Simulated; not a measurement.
BP under load (space group I-4m2), PBEsol with spin-orbit coupling, rigid bands run with an electronic-structure code. Condition of this run: uniaxial stress zz = 2 GPa (compression positive) (the target of the relaxation). Band gap 0.99 eV, N_c = 1.38e19 cm⁻³ and N_v = 9.75e18 cm⁻³ at 300 K, conductivity masses along x (a = (0.00, 2.26, 2.25) Å; b = (2.26, 0.00, 2.25) Å; c = (2.26, 2.26, 0.00) Å) of 0.242 mₑ (electrons) and 0.400 mₑ (holes). Take k_BT = 0.02585 eV.

**Question.** Find the intrinsic carrier density and the intrinsic Fermi level.

**Answer.** n_i = √(N_c N_v) exp(−E_g/2k_BT) = 1.16e19 × exp(−19.15) = 5.6e10 cm⁻³. The level lies (k_BT/2) ln(N_v/N_c) = -4 meV from mid-gap (positive towards the conduction band). Each 0.1 eV added to the gap lowers n_i by a factor of 6.9.

**Question.** A film of it is 8 nm thick, with its normal along the direction named. Estimate the confinement energies in an infinite well.

**Answer.** ħ²π²/(2m t²) = 0.376 eV·nm²/(m/mₑ × t²) gives 24.3 meV for electrons and 14.7 meV for holes, so the gap would widen to about 1.03 eV. Finite barriers and nonparabolic bands lower this, and with several valleys or bands the heaviest mass along the normal sets the lowest level, not this average.

**Question.** What thermal injection velocity √(2k_BT/πm) limits a ballistic channel along the direction named?

**Answer.** 1.09e7 cm/s for electrons and 8.51e6 cm/s for holes, a ratio of √(m_h/m_e) = 1.29, for dilute carriers.

Rigid bands with the computed gap; masses take one relaxation time for all states.
